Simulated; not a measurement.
Starting structure for a constructed model of the (110) surface of bcc Mo, a pseudomorphic layer of Cr in the host's stacking (bottom of the slab: a bare face, its two planes held).

```yaml
crystal:
  lattice:
    - [2.73735, 0.00000, 0.00000]
    - [-0.91245, 2.58080, 0.00000]
    - [0.00000, 0.00000, 30.00000]
  atoms:
    - { symbol: Mo, position: [0.50000, 0.50000, 0.27027] }
    - { symbol: Mo, position: [0.00000, 0.00000, 0.34477] }
    - { symbol: Mo, position: [0.50000, 0.50000, 0.41927] }
    - { symbol: Mo, position: [0.00000, 0.00000, 0.49377] }
    - { symbol: Mo, position: [0.50000, 0.50000, 0.56828] }
    - { symbol: Mo, position: [0.00000, 0.00000, 0.64278] }
    - { symbol: Cr, position: [0.50000, 0.50000, 0.72973] }
```

Method: PBE (plane waves to 420 eV, PAW).

Slab: 7 atoms, 13.8 Å thick at the start with caps and adatoms (thin: gaps and levels are the slab's own); k 14x14x1, smearing 0.1 eV, dipole-corrected; 2 atoms held, the rest relaxed; held to the start's symmetry, so lower structures may exist; spin-polarised (Cr started at 3 μB and ended non-magnetic; with one Cr a cell, antiferromagnetic order within the layer was not tried), no spin-orbit, no U. Held atoms (counted from 1): 1, 2.

Task: Which atoms move most when this structure relaxes, how far, and what energy is gained?

Result: the energy falls by 0.77 eV. It is one candidate, not shown to be the stable structure of the face. Moves over a fifth of the largest (Å, atoms counted from 1):

```
atom    Δx    Δy     Δz
----  ----  ----  -----
Cr7   0.00  0.00  -0.69
```

Path of the relaxation:

```
step  E − E_final (eV)  largest force component (eV/Å)
----  ----------------  ------------------------------
1                0.766                           1.348
2                0.396                           1.116
3                0.109                           0.992
4                0.087                           1.280
5                0.006                           0.187
6                0.000                           0.023
7                0.000                           0.010
```
